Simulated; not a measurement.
A periodic model of amorphous Si25O52 on silicon (111): The frame is taken from a snapshot of dynamics held at 1300 K (mean kinetic temperature of the stretch 1277 K), run with the CHGNet potential and a short-range wall. O atoms were pushed apart under 1.9 Å during the dynamics, to hinder bonds among them. The film was packed at a set density and make-up, and crystal atoms are held in the hot stages. The stretch lasted under a few ps.

```yaml
crystal:
  lattice:
    - [7.73575, 0.00000, 0.00000]
    - [0.00000, 13.39871, 0.00000]
    - [0.00000, 0.00000, 20.50405]
  atoms:
    - { symbol: Si, position: [0.20296, 0.06129, 0.00881] }
    - { symbol: Si, position: [0.01218, 0.33210, 0.02414] }
    - { symbol: Si, position: [0.23685, 0.60260, 0.01392] }
    - { symbol: Si, position: [0.84367, 0.84174, 0.99073] }
    - { symbol: Si, position: [0.61370, 0.11465, 0.01299] }
    - { symbol: Si, position: [0.48594, 0.34794, 0.02807] }
    - { symbol: Si, position: [0.70978, 0.56806, 0.02746] }
    - { symbol: Si, position: [0.47799, 0.84550, 0.01123] }
    - { symbol: Si, position: [0.96368, 0.00170, 0.04902] }
    - { symbol: Si, position: [0.25345, 0.23353, 0.05934] }
    - { symbol: Si, position: [0.00441, 0.49508, 0.05851] }
    - { symbol: Si, position: [0.23351, 0.76854, 0.05921] }
    - { symbol: Si, position: [0.41418, 0.97931, 0.05771] }
    - { symbol: Si, position: [0.74847, 0.25300, 0.04422] }
    - { symbol: Si, position: [0.45085, 0.52203, 0.06263] }
    - { symbol: Si, position: [0.69823, 0.73071, 0.05297] }
    - { symbol: Si, position: [0.00000, 0.00000, 0.16865] }
    - { symbol: Si, position: [0.25000, 0.25000, 0.16865] }
    - { symbol: Si, position: [0.00000, 0.50000, 0.16865] }
    - { symbol: Si, position: [0.25000, 0.75000, 0.16865] }
    - { symbol: Si, position: [0.50000, 0.00000, 0.16865] }
    - { symbol: Si, position: [0.75000, 0.25000, 0.16865] }
    - { symbol: Si, position: [0.50000, 0.50000, 0.16865] }
    - { symbol: Si, position: [0.75000, 0.75000, 0.16865] }
    - { symbol: Si, position: [0.00000, 0.16666, 0.20716] }
    - { symbol: Si, position: [0.25000, 0.41667, 0.20716] }
    - { symbol: Si, position: [0.00000, 0.66667, 0.20716] }
    - { symbol: Si, position: [0.25000, 0.91666, 0.20716] }
    - { symbol: Si, position: [0.50000, 0.16666, 0.20716] }
    - { symbol: Si, position: [0.75000, 0.41667, 0.20716] }
    - { symbol: Si, position: [0.50000, 0.66667, 0.20716] }
    - { symbol: Si, position: [0.75000, 0.91666, 0.20716] }
    - { symbol: Si, position: [0.96570, 0.17726, 0.31863] }
    - { symbol: Si, position: [0.27905, 0.43908, 0.31720] }
    - { symbol: Si, position: [0.13275, 0.63343, 0.44781] }
    - { symbol: Si, position: [0.29570, 0.93300, 0.33029] }
    - { symbol: Si, position: [0.42440, 0.20987, 0.32086] }
    - { symbol: Si, position: [0.73398, 0.42376, 0.31697] }
    - { symbol: Si, position: [0.46960, 0.67176, 0.32071] }
    - { symbol: Si, position: [0.63236, 0.92662, 0.30920] }
    - { symbol: Si, position: [0.18876, 0.09269, 0.35511] }
    - { symbol: Si, position: [0.02347, 0.34260, 0.35774] }
    - { symbol: Si, position: [0.17210, 0.60254, 0.33255] }
    - { symbol: Si, position: [0.09429, 0.87184, 0.40177] }
    - { symbol: Si, position: [0.69251, 0.08776, 0.35618] }
    - { symbol: Si, position: [0.52927, 0.34807, 0.38025] }
    - { symbol: Si, position: [0.69211, 0.59246, 0.36672] }
    - { symbol: Si, position: [0.47963, 0.82709, 0.38041] }
    - { symbol: Si, position: [0.58702, 0.68656, 0.84338] }
    - { symbol: Si, position: [0.42231, 0.40781, 0.53010] }
    - { symbol: Si, position: [0.17502, 0.55992, 0.68565] }
    - { symbol: Si, position: [0.00903, 0.07768, 0.89007] }
    - { symbol: Si, position: [0.03642, 0.35050, 0.62989] }
    - { symbol: Si, position: [0.57156, 0.56906, 0.70910] }
    - { symbol: Si, position: [0.50250, 0.90185, 0.80866] }
    - { symbol: Si, position: [0.02189, 0.04527, 0.71162] }
    - { symbol: Si, position: [0.37261, 0.05256, 0.62456] }
    - { symbol: Si, position: [0.53322, 0.35218, 0.74576] }
    - { symbol: Si, position: [0.26959, 0.57652, 0.89971] }
    - { symbol: Si, position: [0.07584, 0.29605, 0.87062] }
    - { symbol: Si, position: [0.66655, 0.77636, 0.55168] }
    - { symbol: Si, position: [0.69553, 0.56740, 0.50259] }
    - { symbol: Si, position: [0.79031, 0.94714, 0.46584] }
    - { symbol: Si, position: [0.63486, 0.11501, 0.86481] }
    - { symbol: Si, position: [0.37720, 0.22756, 0.62581] }
    - { symbol: Si, position: [0.69602, 0.92090, 0.66717] }
    - { symbol: Si, position: [0.10931, 0.88977, 0.81470] }
    - { symbol: Si, position: [0.16245, 0.92602, 0.50569] }
    - { symbol: Si, position: [0.35303, 0.38576, 0.88479] }
    - { symbol: Si, position: [0.01955, 0.41356, 0.51008] }
    - { symbol: Si, position: [0.95253, 0.71125, 0.86280] }
    - { symbol: Si, position: [0.26092, 0.74453, 0.57832] }
    - { symbol: Si, position: [0.88398, 0.25915, 0.75246] }
    - { symbol: O, position: [0.71631, 0.05293, 0.43587] }
    - { symbol: O, position: [0.97031, 0.80285, 0.80844] }
    - { symbol: O, position: [0.64584, 0.46232, 0.73562] }
    - { symbol: O, position: [0.03523, 0.37413, 0.43472] }
    - { symbol: O, position: [0.14719, 0.44726, 0.66125] }
    - { symbol: O, position: [0.49127, 0.35273, 0.45915] }
    - { symbol: O, position: [0.59813, 0.58492, 0.43564] }
    - { symbol: O, position: [0.84752, 0.99949, 0.68267] }
    - { symbol: O, position: [0.41211, 0.27613, 0.69970] }
    - { symbol: O, position: [0.49643, 0.40250, 0.95401] }
    - { symbol: O, position: [0.15924, 0.05683, 0.64678] }
    - { symbol: O, position: [0.51510, 0.01836, 0.83054] }
    - { symbol: O, position: [0.11633, 0.62879, 0.85862] }
    - { symbol: O, position: [0.83371, 0.08441, 0.83921] }
    - { symbol: O, position: [0.54689, 0.98582, 0.63779] }
    - { symbol: O, position: [0.58603, 0.89297, 0.73759] }
    - { symbol: O, position: [0.46423, 0.77876, 0.57390] }
    - { symbol: O, position: [0.77322, 0.03565, 0.05643] }
    - { symbol: O, position: [0.13008, 0.96376, 0.75768] }
    - { symbol: O, position: [0.96518, 0.32838, 0.80978] }
    - { symbol: O, position: [0.89060, 0.51258, 0.49356] }
    - { symbol: O, position: [0.00994, 0.91109, 0.00791] }
    - { symbol: O, position: [0.23126, 0.44956, 0.52049] }
    - { symbol: O, position: [0.90992, 0.92627, 0.38688] }
    - { symbol: O, position: [0.77059, 0.65556, 0.88308] }
    - { symbol: O, position: [0.35235, 0.55164, 0.72242] }
    - { symbol: O, position: [0.41646, 0.62367, 0.85822] }
    - { symbol: O, position: [0.66652, 0.86104, 0.49958] }
    - { symbol: O, position: [0.23502, 0.65231, 0.63398] }
    - { symbol: O, position: [0.76945, 0.82671, 0.62503] }
    - { symbol: O, position: [0.57522, 0.80023, 0.84516] }
    - { symbol: O, position: [0.14890, 0.84381, 0.57631] }
    - { symbol: O, position: [0.16675, 0.25802, 0.61625] }
    - { symbol: O, position: [0.00698, 0.15677, 0.74654] }
    - { symbol: O, position: [0.61029, 0.65832, 0.76497] }
    - { symbol: O, position: [0.05478, 0.74665, 0.41530] }
    - { symbol: O, position: [0.29868, 0.85018, 0.82236] }
    - { symbol: O, position: [0.20905, 0.67792, 0.51238] }
    - { symbol: O, position: [0.88486, 0.31698, 0.68227] }
    - { symbol: O, position: [0.14292, 0.16978, 0.86573] }
    - { symbol: O, position: [0.96816, 0.80323, 0.92422] }
    - { symbol: O, position: [0.67883, 0.26071, 0.77099] }
    - { symbol: O, position: [0.44464, 0.38809, 0.81085] }
    - { symbol: O, position: [0.47931, 0.32736, 0.58630] }
    - { symbol: O, position: [0.78988, 0.67883, 0.53083] }
    - { symbol: O, position: [0.94798, 0.97149, 0.51973] }
    - { symbol: O, position: [0.97891, 0.32387, 0.94252] }
    - { symbol: O, position: [0.07491, 0.96596, 0.87562] }
    - { symbol: O, position: [0.57182, 0.50487, 0.55269] }
    - { symbol: O, position: [0.90419, 0.40267, 0.57849] }
    - { symbol: O, position: [0.98028, 0.07356, 0.96881] }
    - { symbol: O, position: [0.66339, 0.09493, 0.94020] }
```

Method: PBE, scalar-relativistic without spin-orbit coupling (plane waves to 420 eV, PAW). Sampling: a 2×1×1 Γ-centred mesh; Fermi-Dirac width 0.1 eV; no spin polarisation.

Task: What static pressure (without the ions' kinetic part) does the frame have on this sampling and cutoff?

Result: 1.40 GPa

Task: List the forces that the calculation returns.

Result: 
```tsv
atom	Fx	Fy	Fz
Si1	0.96	3.71	-0.44
Si2	-0.10	-1.13	-0.99
Si3	-1.62	0.67	0.00
Si4	1.19	-2.47	-3.67
Si5	0.22	-2.43	3.61
Si6	0.20	0.30	0.30
Si7	2.09	-0.33	-0.22
Si8	1.28	-3.00	-1.51
Si9	0.33	4.22	4.73
Si10	-0.22	0.04	-2.11
Si11	-0.87	1.29	-1.37
Si12	0.19	-0.61	-1.08
Si13	1.16	2.63	1.48
Si14	-0.61	2.09	2.37
Si15	0.42	-1.75	0.07
Si16	-0.20	0.48	1.29
Si17	0.12	-0.37	0.18
Si18	0.15	-0.15	1.03
Si19	0.09	0.34	1.15
Si20	-0.03	0.03	0.87
Si21	-0.46	-0.17	0.46
Si22	-0.22	-0.10	-0.95
Si23	-0.14	0.43	1.26
Si24	-0.10	-0.23	0.07
Si25	-0.13	0.10	-0.63
Si26	0.25	-0.16	-0.51
Si27	0.46	-0.23	0.47
Si28	-0.12	0.19	0.87
Si29	-0.17	0.61	0.45
Si30	-0.27	-0.26	-1.23
Si31	-0.02	0.08	0.04
Si32	0.13	-0.15	-0.67
Si33	-1.69	-0.16	0.65
Si34	-0.53	-1.07	1.33
Si35	-1.08	2.23	-2.12
Si36	-1.17	0.85	-2.02
Si37	0.72	-2.09	0.93
Si38	1.84	0.66	2.14
Si39	-1.39	0.96	-0.72
Si40	0.24	0.28	0.82
Si41	2.58	-0.13	0.58
Si42	-0.52	0.95	-2.02
Si43	0.14	-0.06	-0.78
Si44	0.24	-2.45	-0.22
Si45	-0.58	0.68	-0.26
Si46	-2.11	0.01	-1.45
Si47	2.24	-0.63	-3.73
Si48	1.08	-0.67	0.04
Si49	1.33	-2.93	-2.43
Si50	4.38	-0.03	-0.38
Si51	-0.29	2.23	-0.61
Si52	-0.06	-0.22	-2.67
Si53	-0.33	0.77	4.21
Si54	-1.30	1.41	1.39
Si55	-1.91	-1.72	0.51
Si56	2.24	-0.02	-0.15
Si57	-2.01	-0.91	-2.49
Si58	2.36	-1.16	0.10
Si59	-1.26	-3.23	1.22
Si60	3.22	-1.56	3.76
Si61	1.51	-0.38	4.87
Si62	3.20	0.06	2.90
Si63	2.50	1.39	-1.48
Si64	-1.21	-0.74	-2.99
Si65	-0.01	3.83	0.94
Si66	0.25	-2.33	3.02
Si67	0.07	0.44	2.78
Si68	-0.85	1.35	3.53
Si69	-0.24	2.28	0.23
Si70	-0.87	3.41	-2.37
Si71	1.02	1.65	2.54
Si72	0.06	-3.05	0.57
Si73	-0.31	-0.51	-1.06
O74	-0.93	-0.09	0.73
O75	-0.99	-2.17	-1.21
O76	-0.12	-2.55	-0.96
O77	-0.25	-1.38	2.41
O78	-0.91	-2.24	-1.47
O79	-0.16	0.88	1.08
O80	-1.36	-0.39	2.30
O81	0.21	0.37	0.30
O82	0.54	0.71	0.53
O83	-1.57	-1.70	-2.93
O84	1.44	-0.36	1.27
O85	0.35	-0.01	0.91
O86	-3.85	1.79	-0.28
O87	0.53	0.43	1.43
O88	-3.19	2.54	-1.83
O89	1.29	-0.18	-1.84
O90	0.10	-1.30	-0.12
O91	-3.72	0.91	-0.07
O92	-1.50	3.39	-4.52
O93	0.10	0.54	-0.50
O94	-0.23	1.01	-1.10
O95	0.63	-4.03	-0.53
O96	-2.20	-0.40	0.59
O97	-1.83	-0.61	2.25
O98	-0.54	-0.16	-1.25
O99	2.13	-0.10	0.92
O100	3.07	1.10	0.33
O101	1.04	2.70	-2.76
O102	-0.55	1.34	-0.78
O103	-1.62	-0.42	-1.75
O104	1.30	3.86	1.39
O105	-0.14	0.96	-1.08
O106	-0.07	-0.03	-1.17
O107	-0.91	-0.02	-1.30
O108	0.89	-0.67	-0.57
O109	0.22	0.04	-0.20
O110	2.83	0.22	-0.50
O111	1.22	-0.04	1.25
O112	1.15	-0.51	-0.02
O113	-1.83	1.08	1.24
O114	-1.63	-2.79	0.56
O115	-0.39	0.46	-0.80
O116	-1.57	-0.38	2.57
O117	-1.25	-1.47	-0.54
O118	-3.12	-0.46	-0.01
O119	0.07	-0.66	-1.34
O120	0.57	-0.21	-1.78
O121	0.16	0.47	0.38
O122	-1.71	-1.05	-1.34
O123	1.96	-2.34	-1.87
O124	1.07	1.74	-0.25
O125	-0.20	-0.90	-0.25
```
(forces in eV/Å)
